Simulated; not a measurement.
A 32-atom cell of Cd(S,Se) started in the wurtzite structure, site fractions S 0.250, Se 0.750, short-range order +0.06 among the nearest mixed sites of the first mixed sublattice (0 is random, a negative value favours unlike neighbours), space group P1 at the end. The mixed sublattice has 16 sites.

The mixing enthalpy is taken against the end members in the wurtzite type, relaxed in the same cell and mesh.

The numbers are results of PBE (plane waves to 420 eV, PAW), not measurements. Spin–orbit coupling is left out; PBE gaps are too small against experiment. Its k-point mesh 4×4×2, Fermi–Dirac width 0.01 eV.

```
cell     energy at zero smearing (eV)  PBE gap (eV)
-------  ----------------------------  ------------
CdS                       -146525.296         1.117
CdSe                      -219596.707         0.543
Cd4SSe3                   -201328.708         0.614
```

**Question.** Work out the mixing enthalpy per mixed site and the interaction parameter Ω of a regular solution, and the gap bowing b.

**Answer.** With x = 12/16 of the second end member, ΔH = [-201328.708 − 4/16 × (-146525.296) − 12/16 × (-219596.707)] / 16 = 9.1 meV against the separate end members. Ω = ΔH / x(1 − x) = 49 meV, which puts the top of the miscibility gap of this model at Ω / 2k = 280 K. b = [4/16 × 1.117 + 12/16 × 0.543 − 0.614] / x(1 − x) = 0.39 eV, from this one cell.
